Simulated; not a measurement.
The reference is GaN in the zinc blende structure (space group F-43m, No. 216; a = 4.4981 Å).

One thing is altered: 0.0159 electrons added to each cell, a density of 7.0×10^20 cm⁻³, with a uniform compensating background at fixed cell and a 300 K Fermi–Dirac width.

Calculations: plane-wave PAW DFT at the PBEsol level (unnamed code 420 eV), spin-orbit coupling left out.

Base, band edges from the VBM (valence, conduction): X -2.75, 3.22; W -3.72, 6.12; L -0.98, 4.59; Γ 0.00, 1.70; K -2.21, 4.88; U -2.21, 4.88 eV.

Question: Give the band edges at the high-symmetry points of the new zone, measured from its valence-band maximum.

Answer: 
```
point  valence edge (eV)  conduction edge (eV)
-----  -----------------  --------------------
Γ                   0.00                  1.69
X                  -2.76                  3.20
U                  -2.22                  4.87
K                  -2.22                  4.87
L                  -0.99                  4.58
W                  -3.73                  6.11
```

The gap is 1.69 eV, direct at Γ.

Carriers are added with a uniform compensating background; total energy and stress of such cells depend on the potential's zero and are not compared; many-body gap narrowing is missing at this level. Whether these cells are dynamically stable was not tested. This is not the structure that GaN has at room temperature and ambient pressure.
